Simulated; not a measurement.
Corundum In2O3 (high-pressure phase) was calculated with dielectric-dependent PBEsol hybrid (plane waves, PAW).

Run with plane-wave cutoff 460 eV, 6×6×6 k mesh, Fermi–Dirac smearing 0.01 eV, scalar-relativistic PAW data made under PBE.

Cell (relaxed with PBEsol):

```cif
data_In4O6
_chemical_formula_sum 'In4 O6'
_space_group_name_H-M_alt 'P 1'
_space_group_IT_number 1
_cell_length_a 5.79726
_cell_length_b 5.79726
_cell_length_c 5.79726
_cell_angle_alpha 56.777
_cell_angle_beta 56.777
_cell_angle_gamma 56.777
loop_
_space_group_symop_operation_xyz
  'x, y, z'
loop_
_atom_site_label
_atom_site_type_symbol
_atom_site_fract_x
_atom_site_fract_y
_atom_site_fract_z
_atom_site_occupancy
In1 In 0.64257 0.64257 0.64257 1
In2 In 0.35743 0.35743 0.35743 1
In3 In 0.85743 0.85743 0.85743 1
In4 In 0.14257 0.14257 0.14257 1
O1 O 0.04583 0.75000 0.45417 1
O2 O 0.95417 0.25000 0.54583 1
O3 O 0.45417 0.04583 0.75000 1
O4 O 0.54583 0.95417 0.25000 1
O5 O 0.75000 0.45417 0.04583 1
O6 O 0.25000 0.54583 0.95417 1
```

**Question.** Give the computed band gap and smallest direct gap on the k points sampled.

**Answer.** 
* **band gap**: 2.79 eV
* **smallest direct gap on the k points sampled**: 2.81 eV

Note: cell and atoms aren't relaxed at this level (largest force component 0.07 eV/Å, pressure -4.6 GPa).

Spin–orbit coupling is not included.

Computed values are for the static lattice.

Computing time: very roughly 13 core-minutes.
